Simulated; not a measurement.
## Mg under a change: Mg vacancy, symmetric start

The reference is a 16-atom supercell of Mg in the hcp (Mg type) structure (space group P6_3/mmc, No. 194; a = 3.186 Å, c = 5.224 Å) at its relaxed geometry.

The change: one Mg atom is removed, atoms relaxed at fixed cell.

Method: PBE (PAW, no spin-orbit coupling). Settings: 6×6×6 k-points, 0.05 eV Fermi–Dirac smearing.

The pressure goes from zero to -0.6 GPa and the energy gained by relaxation amounts to 0.01 eV. The largest displacement of a host atom from its site in the perfect cell amounts to 0.02 Å and the mean distance from the defect site to its nearest host atoms drops by 0.02 Å to 3.17 Å.

In so small a cell the defect repeats every few ångströms: this is an ordered compound, not a dilute defect. The defect started on the symmetric site and kept its symmetry, so it may sit on a saddle. The defect cell is not spin-polarised.
